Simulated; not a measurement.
Starting geometry of a relaxation of a model of amorphous Si24O48W, as a relaxation without the moments of this run left it. It is a model cell: composition and starting density were chosen by hand, and all elements were melted together. Formal charges leave 6 electrons over.

```xyz
73
Lattice="10.0156 -0.1091 -0.0622 -0.1091 10.3047 -0.2757 -0.0622 -0.2757 10.7078" Properties=species:S:1:pos:R:3 pbc="T T T"
Si     7.1408     7.8595     8.5037
Si     4.4219     7.2376     9.7877
Si     5.8560     2.4293     3.8498
Si     3.3027     3.0403     7.7647
Si     1.7675     2.9616    10.1667
Si     4.2815     4.1368    10.2202
Si     2.0979     7.9828     7.9572
Si     1.5736     0.6632     7.1688
Si     3.7325     4.4798     4.9559
Si     1.1915     0.7866     4.1981
Si     7.2659     7.2584     4.0549
Si     0.7255     3.9137     4.0425
Si     0.8713     0.3728     9.4753
Si     0.5479     5.9901     9.4635
Si    -0.0153     8.5265     2.9560
Si     7.9776     4.9699     8.0385
Si     4.1219     0.0008     4.0846
Si     7.5185     1.5085     1.3695
Si     9.5056     3.5986     1.3221
Si     4.8144     7.9182     2.2076
Si     7.9377     4.3397     5.1108
Si     8.7654     9.1773     0.2449
Si     7.0599     3.9106    -0.0527
Si     7.3841     9.6471     6.0102
O      4.1420     6.0579     5.0175
O      3.0497     7.9532     9.2812
O      5.5514     7.7946     8.7675
O      9.5086     4.9280     8.5513
O      1.4065     7.9930     3.5529
O      7.5644     6.5054     7.7262
O      5.2030     1.1300     4.6083
O      5.5909     4.2891     0.5390
O      7.4950     9.1821     7.6154
O      7.9596     7.8963     9.9274
O      9.5544     4.4194     4.8943
O      0.4485     4.3677     2.4985
O      1.6704     9.6869     8.0533
O      7.2623     5.6930     4.5219
O      3.7476     3.9248     6.4987
O      9.7855     9.7917    10.0773
O      4.9345     7.8882     0.5694
O      0.3381     3.4875     0.0111
O      6.2915     7.4398     2.7699
O      6.2675     1.8826     2.3517
O      0.6776     2.3076     4.2313
O      1.0808     0.1968     5.7415
O      2.9983     3.9479     0.3335
O      7.2156     2.2679    -0.0673
O      2.9308     1.5423     7.1753
O      1.9479     1.3066    10.2503
O      0.0277    10.1651     3.1157
O      2.5532     7.6260     6.5084
O      8.2193     4.5339     0.9324
O      7.7851    -0.0914     1.1760
O      0.3469     1.2164     8.1502
O      1.9417     3.4966     8.6018
O      0.6953     7.2673     8.3873
O      4.6327     9.5369     2.5156
O      4.1652     5.6315     9.6113
O      7.6948     4.1262     6.6965
O      4.4486     3.0855     8.9319
O      9.6278     8.2726     1.2897
O      2.1907     4.4597     4.4300
O      7.0529     4.2859     9.1848
O      8.9350     2.1694     1.8841
O      6.8280     8.2430     5.2874
O      4.7179     3.6151     3.9765
O      8.8068     7.6763     3.6931
O      3.5819     6.9435     2.6124
O      7.2543     3.0121     4.4477
O      3.5885     9.2973     5.0265
O      2.7201     0.7707     3.6463
W      3.0317     7.4935     4.4628
```

The numbers are results of PBE, scalar-relativistic without spin-orbit coupling (plane waves to 420 eV, PAW), not measurements. Sampling: the zone centre alone; Fermi-Dirac width 0.01 eV; collinear spin, started from moments on atoms (at the end a net moment of 0.0 μB, with unpaired spins of both signs, a broken-symmetry state; no other order was tried). The cell may change its shape at fixed volume.

Bonds are counted up to Si-Si 2.60 Å, Si-O 1.92 Å, Si-W 2.74 Å, O-O 1.58 Å, O-W 2.51 Å, W-W 3.04 Å. Two cations that share two anions don't count as bonded, nor two that share one unless they lie closer than Si-Si 2.38 Å, Si-W 2.66 Å, W-W 2.95 Å.

What does the relaxation do?

The energy falls by 1 meV/atom in 13 steps, and the largest force component goes from 0.43 to 0.029 eV/Å. Self-consistency was reached. Stress components of up to 1.4 GPa stay. Mean coordination at one set of cut-offs (metal atoms count anions alone where O, N, F or Cl are present): Si 3.83 to 3.83, O 2.02 to 2.02, W 5.00 to 5.00.

Which 6 atoms move most, and how (Å, apart from the cell's own change and a common shift)?


| atom | dx | dy | dz |
|---|---|---|---|
| O45 | 0.16 | 0.00 | -0.03 |
| O71 | 0.12 | -0.07 | 0.01 |
| O58 | 0.14 | -0.02 | 0.02 |
| O69 | 0.09 | 0.10 | 0.04 |
| O52 | -0.13 | 0.00 | 0.00 |
| O40 | -0.11 | 0.05 | -0.04 |
